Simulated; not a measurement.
The parent structure is GaN in the wurtzite structure (space group P6_3mc, No. 186; a = 3.218 Å, c = 5.243 Å).

The other end (x = 1) is BN in the wurtzite structure (space group P6_3mc, No. 186): 5.97 Å³/atom, gap 5.23 eV.

Method: Kohn–Sham DFT with the PBE functional, run with PAW and 420 eV plane waves, no spin-orbit coupling.

Before the change:

Band gap: 1.71 eV
Gap character: direct at Γ

One thing is altered: B replaces 50.0 % of the Ga, ordered in a cell of 12 atoms (starting symmetry Cm) and fully relaxed.

Starting cell:

```xyz
12
Lattice="2.9290 0.0000 0.0000 -1.4645 -2.5366 4.7718 0.0000 -5.0732 -4.7718" Properties=species:S:1:pos:R:3 pbc="T T T"
B      0.0000    -6.7643     0.0046
B      1.4645    -4.2277     0.0046
Ga     0.0000    -1.6911     0.0046
Ga     0.0000    -3.3822    -2.3813
B      0.0000    -3.3822     2.3905
Ga     1.4645    -5.9188    -2.3813
N      1.4645    -4.2277    -1.7931
N      1.4645    -4.2277     2.9787
N      0.0000    -1.6911     2.9787
N      1.4645    -5.9188     0.5928
N      0.0000    -3.3822     0.5928
N      1.4645    -0.8455     0.5928
```

Question: Estimate the effect on the band gap.

Answer: The band gap rises by 1.49 eV, from 1.71 eV to 3.20 eV.

Question: What happens to the gap character?

Answer: The gap character (in this cell's own zone, which can be folded) stays direct at Γ.

These are small ordered cells, not random alloys; other orderings at the same x differ. No phonon test of stability was made. k-point labels follow each cell's own Brillouin zone.
